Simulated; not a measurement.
Start of a relaxation of SrSnO3/LaScO3 cubic perovskite (001) superlattice La4Sc3Sn5Sr4O24 on SrSnO3, with like interfaces (SrSnO3 and LaScO3 held in this type, which need not be the stable form; untilted and non-polar, as the cell's symmetry holds it, where a distortion can lie lower):

```yaml
crystal:
  lattice:
    - [4.10695, 0.00000, 0.00000]
    - [0.00000, 4.10695, 0.00000]
    - [0.00000, 0.00000, 32.67726]
  atoms:
    - { symbol: Sr, position: [0.00000, 0.00000, 0.06284] }
    - { symbol: O, position: [0.50000, 0.50000, 0.06284] }
    - { symbol: Sn, position: [0.50000, 0.50000, 0.12568] }
    - { symbol: O, position: [0.50000, 0.00000, 0.12568] }
    - { symbol: O, position: [0.00000, 0.50000, 0.12568] }
    - { symbol: Sr, position: [0.00000, 0.00000, 0.18852] }
    - { symbol: O, position: [0.50000, 0.50000, 0.18852] }
    - { symbol: Sn, position: [0.50000, 0.50000, 0.25136] }
    - { symbol: O, position: [0.50000, 0.00000, 0.25136] }
    - { symbol: O, position: [0.00000, 0.50000, 0.25136] }
    - { symbol: Sr, position: [0.00000, 0.00000, 0.31421] }
    - { symbol: O, position: [0.50000, 0.50000, 0.31421] }
    - { symbol: Sn, position: [0.50000, 0.50000, 0.37705] }
    - { symbol: O, position: [0.50000, 0.00000, 0.37705] }
    - { symbol: O, position: [0.00000, 0.50000, 0.37705] }
    - { symbol: Sr, position: [0.00000, 0.00000, 0.43989] }
    - { symbol: O, position: [0.50000, 0.50000, 0.43989] }
    - { symbol: Sn, position: [0.50000, 0.50000, 0.50273] }
    - { symbol: O, position: [0.50000, 0.00000, 0.50273] }
    - { symbol: O, position: [0.00000, 0.50000, 0.50273] }
    - { symbol: La, position: [0.00000, 0.00000, 0.56518] }
    - { symbol: O, position: [0.50000, 0.50000, 0.56518] }
    - { symbol: Sc, position: [0.50000, 0.50000, 0.62724] }
    - { symbol: O, position: [0.50000, 0.00000, 0.62724] }
    - { symbol: O, position: [0.00000, 0.50000, 0.62724] }
    - { symbol: La, position: [0.00000, 0.00000, 0.68930] }
    - { symbol: O, position: [0.50000, 0.50000, 0.68930] }
    - { symbol: Sc, position: [0.50000, 0.50000, 0.75136] }
    - { symbol: O, position: [0.50000, 0.00000, 0.75136] }
    - { symbol: O, position: [0.00000, 0.50000, 0.75136] }
    - { symbol: La, position: [0.00000, 0.00000, 0.81343] }
    - { symbol: O, position: [0.50000, 0.50000, 0.81343] }
    - { symbol: Sc, position: [0.50000, 0.50000, 0.87549] }
    - { symbol: O, position: [0.50000, 0.00000, 0.87549] }
    - { symbol: O, position: [0.00000, 0.50000, 0.87549] }
    - { symbol: La, position: [0.00000, 0.00000, 0.93755] }
    - { symbol: O, position: [0.50000, 0.50000, 0.93755] }
    - { symbol: Sn, position: [0.50000, 0.50000, 0.00000] }
    - { symbol: O, position: [0.50000, 0.00000, 0.00000] }
    - { symbol: O, position: [0.00000, 0.50000, 0.00000] }
```

Level of theory: PBE (plane waves to 420 eV, PAW). Spin–orbit coupling is left out. Its k-point mesh 9×9×1, Fermi–Dirac width 0.05 eV.

Held fixed: cell quantities a, b, angles; free forces relaxed under 0.02 eV/Å.

Task: What does it relax into, and how much energy is released?

Result: The energy falls by 0.846 eV, and the end has space group P4/mmm, which the start had and the run cannot lower.

```yaml
crystal:
  lattice:
    - [4.10695, 0.00000, 0.00000]
    - [0.00000, 4.10695, 0.00000]
    - [0.00000, 0.00000, 33.15678]
  atoms:
    - { symbol: Sr, position: [0.00000, 0.00000, 0.06839] }
    - { symbol: O, position: [0.50000, 0.50000, 0.05869] }
    - { symbol: Sn, position: [0.50000, 0.50000, 0.12514] }
    - { symbol: O, position: [0.50000, 0.00000, 0.12183] }
    - { symbol: O, position: [0.00000, 0.50000, 0.12183] }
    - { symbol: Sr, position: [0.00000, 0.00000, 0.19084] }
    - { symbol: O, position: [0.50000, 0.50000, 0.18820] }
    - { symbol: Sn, position: [0.50000, 0.50000, 0.25136] }
    - { symbol: O, position: [0.50000, 0.00000, 0.25136] }
    - { symbol: O, position: [0.00000, 0.50000, 0.25136] }
    - { symbol: Sr, position: [0.00000, 0.00000, 0.31189] }
    - { symbol: O, position: [0.50000, 0.50000, 0.31453] }
    - { symbol: Sn, position: [0.50000, 0.50000, 0.37759] }
    - { symbol: O, position: [0.50000, 0.00000, 0.38089] }
    - { symbol: O, position: [0.00000, 0.50000, 0.38089] }
    - { symbol: Sr, position: [0.00000, 0.00000, 0.43434] }
    - { symbol: O, position: [0.50000, 0.50000, 0.44404] }
    - { symbol: Sn, position: [0.50000, 0.50000, 0.50556] }
    - { symbol: O, position: [0.50000, 0.00000, 0.51386] }
    - { symbol: O, position: [0.00000, 0.50000, 0.51386] }
    - { symbol: La, position: [0.00000, 0.00000, 0.56899] }
    - { symbol: O, position: [0.50000, 0.50000, 0.56766] }
    - { symbol: Sc, position: [0.50000, 0.50000, 0.62925] }
    - { symbol: O, position: [0.50000, 0.00000, 0.62943] }
    - { symbol: O, position: [0.00000, 0.50000, 0.62943] }
    - { symbol: La, position: [0.00000, 0.00000, 0.69037] }
    - { symbol: O, position: [0.50000, 0.50000, 0.69018] }
    - { symbol: Sc, position: [0.50000, 0.50000, 0.75136] }
    - { symbol: O, position: [0.50000, 0.00000, 0.75136] }
    - { symbol: O, position: [0.00000, 0.50000, 0.75136] }
    - { symbol: La, position: [0.00000, 0.00000, 0.81236] }
    - { symbol: O, position: [0.50000, 0.50000, 0.81255] }
    - { symbol: Sc, position: [0.50000, 0.50000, 0.87348] }
    - { symbol: O, position: [0.50000, 0.00000, 0.87330] }
    - { symbol: O, position: [0.00000, 0.50000, 0.87330] }
    - { symbol: La, position: [0.00000, 0.00000, 0.93374] }
    - { symbol: O, position: [0.50000, 0.50000, 0.93507] }
    - { symbol: Sn, position: [0.50000, 0.50000, 0.99717] }
    - { symbol: O, position: [0.50000, 0.00000, 0.98887] }
    - { symbol: O, position: [0.00000, 0.50000, 0.98887] }
```
